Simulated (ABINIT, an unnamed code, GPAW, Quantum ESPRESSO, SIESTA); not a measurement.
**Code comparison for SnAs (Fm-3m, 2 atoms in the cell)**

Self-consistent single point.

```yaml
crystal:
  lattice:
    - [0.00000, 2.87687, 2.87687]
    - [2.87687, 0.00000, 2.87687]
    - [2.87687, 2.87687, 0.00000]
  atoms:
    - { symbol: Sn, position: [0.50000, 0.50000, 0.50000] }
    - { symbol: As, position: [0.00000, 0.00000, 0.00000] }
```

Shared settings, as the unnamed code writes them: kpoints.mp_grid.grid = 5 5 5; scf.occupations.method = gaussian; scf.occupations.width = 0.0147 Ry. Potentials and cutoffs stand in the table.

```json
[
 {"code": "Quantum ESPRESSO", "model": "PBEsol, PseudoDojo standard norm-conserving (PBESOL) pseudopotentials", "pressure (GPa)": "-1.76", "cutoff": "85 Ry"},
 {"code": "unnamed code", "model": "PBEsol, PAW files made with PBE", "pressure (GPa)": "-1.76", "cutoff": "30.9 Ry"},
 {"code": "SIESTA", "model": "GGA PBEsol, numerical atomic orbitals DZP, PseudoDojo PBEsol standard norm-conserving potentials (rewritten from UPF to PSML)", "pressure (GPa)": "-0.79", "cutoff": "grid 400 Ry"},
 {"code": "GPAW", "model": "PBEsol, GPAW PAW datasets PBEsol (made by gpaw-setup)", "pressure (GPa)": "-1.92", "cutoff": "600 eV"},
 {"code": "ABINIT", "model": "PBEsol, PAW (JTH v2.0 PBE PAW, files made for PBE)", "pressure (GPa)": "-1.72", "cutoff": "544 eV"}
]
```

The spread over the programs that give each value: pressure within 1.13 GPa.

SIESTA uses small atom-centred bases, whose incompleteness enters pressures, forces and empty levels differently from a plane-wave cutoff. The unnamed code's pressure is given at a fixed set of plane waves, as the other plane-wave codes print theirs.

On the base mesh (10 10 10) the same programs gave: the unnamed code pressure -1.46 GPa; Quantum ESPRESSO pressure -1.46 GPa; ABINIT pressure -1.43 GPa; GPAW pressure -1.62 GPa; SIESTA pressure -0.49 GPa.

The values differ from the base mesh's, so the mesh still matters here: the table compares the programs at equal settings.

The starting cell comes from a database of computed structures (which also holds hypothetical and non-ambient phases and stackings), without a prior relaxation at this level.

Left out of this page: CP2K (on another mesh); Elk and FLEUR (not drawn, or without a comparable value).

Keys are those of the unnamed code.
